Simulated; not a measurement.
A geometry from early in the relaxation of Sn on the 1x1 (0001) surface of hcp Zr, one in a 2x2 cell, started at the site 'bridge Zr-Zr (span 3.2 Å)'.

```xyz
17
Lattice="6.4650 0.0000 0.0000 -3.2325 5.5988 0.0000 0.0000 0.0000 27.0000" Properties=species:S:1:pos:R:3 pbc="T T T"
Zr     1.6162     0.9331     9.7249
Zr     0.0000     3.7326     9.7249
Zr     4.8487     0.9331     9.7249
Zr     3.2325     3.7326     9.7249
Zr     0.0000     1.8663    12.1570
Zr    -1.6162     4.6657    12.1570
Zr     3.2325     1.8663    12.1570
Zr     1.6162     4.6657    12.1570
Zr     1.6162     0.9331    14.8430
Zr     0.0000     3.7326    14.8430
Zr     4.8487     0.9331    14.8430
Zr     3.2325     3.7326    14.8430
Zr     0.0000     1.8663    17.2751
Zr    -1.6162     4.6657    17.2751
Zr     3.2325     1.8663    17.2751
Zr     1.6162     4.6657    17.2751
Sn     0.8081     0.4666    20.0751
```

Slab: 17 atoms, 7.6 Å thick at the start under the adsorbate (thin: gaps and levels are the slab's own); k 5x5x1, smearing 0.1 eV, dipole-corrected; one frame; held to the start's symmetry, so lower structures may exist; no spin, no spin-orbit, no U, no dispersion correction.

Question: Which of the free atoms feel forces over three tenths of the largest in PBE run with an electronic-structure code, and what are they? Held atoms (counted from 1): 1, 2, 3, 4, 5, 6, 7, 8.

Answer: 

| atom | Fx (eV/Å) | Fy | Fz |
|---|---|---|---|
| Sn17 | 0.08 | 0.05 | -1.34 |
| Zr15 | -0.33 | -0.19 | 0.67 |
| Zr13 | 0.20 | -0.36 | 0.50 |
| Zr14 | -0.21 | 0.35 | 0.50 |
| Zr16 | 0.25 | 0.14 | 0.54 |
